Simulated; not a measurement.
Surface dipole of F on the unreconstructed (100) surface of rock-salt TiC (top plane C + Ti) against coverage, at the site 'top Ti', the lowest in the largest cell among the sites where it stayed whole and in place in three cells or more (slabs this thin don't tell apart sites within some 0.05 eV). Each cell holds one F; the change of the work function counts from the clean slab in the same cell, the adsorption energy from ½ F2(g) (no zero-point or thermal terms).

These are PBE (plane waves to 420 eV, PAW) values and carry that method's errors.

Slabs of 4 planes (6.6 Å), the lower half held, dipole-corrected, Fermi-Dirac smearing 0.1 eV, no spin-orbit coupling.

```csv
area an adsorbate A (Å²),k-mesh,Δφ (eV),E_ads (eV),height (Å),moment of the cell (μB)
84.5,4x4,0.78,-2.95,2.02,no spin
37.6,5x5,1.68,-2.83,1.99,no spin
18.8,5x10,2.71,-2.68,1.94,no spin
9.4,10x10,4.28,-2.40,1.90,no spin
```

**Question.** Work out the dipole that each adsorbate adds along the outward normal, from the Helmholtz relation, and say how it changes with coverage.

**Answer.** A sheet of dipoles p at n = 1/A per area shifts the vacuum level, Δφ = −e n p/ε₀, so p = −ε₀ A Δφ/e with ε₀ = 0.005526 e/(V·Å) and 1 e·Å = 4.803 D. A = 84.5 Å²: p = -0.364 e·Å = -1.75 D. A = 37.6 Å²: p = -0.349 e·Å = -1.68 D. A = 18.8 Å²: p = -0.282 e·Å = -1.35 D. A = 9.4 Å²: p = -0.222 e·Å = -1.07 D. The dipole points into the surface at the lowest coverage (positive end inward, raising the work function) and keeps 61 % of that size in the densest layer.

Depolarisation. In Topping's model the dipoles weaken each other as p = p₀/(1 + κ α n^(3/2)), with κ near 9 for a square net and 11 × (√3/2)^(3/2) ≈ 8.9 for a triangular one, so 1/p is a line in n^(3/2). The least-squares line through the cells n × n (rows such as 2 × 1 have another κ) gives p₀ = -1.81 D and α = 2.2 Å³ (κ = 9); it meets the rows within 1 %, with 3 points for two parameters, which is no strong test.

Binding. From the thinnest to the densest layer E_ads moves by 0.54 eV: binding is weaker in the densest layer. The slabs are thin and the meshes differ from cell to cell, which leaves some hundredths of an eV open.
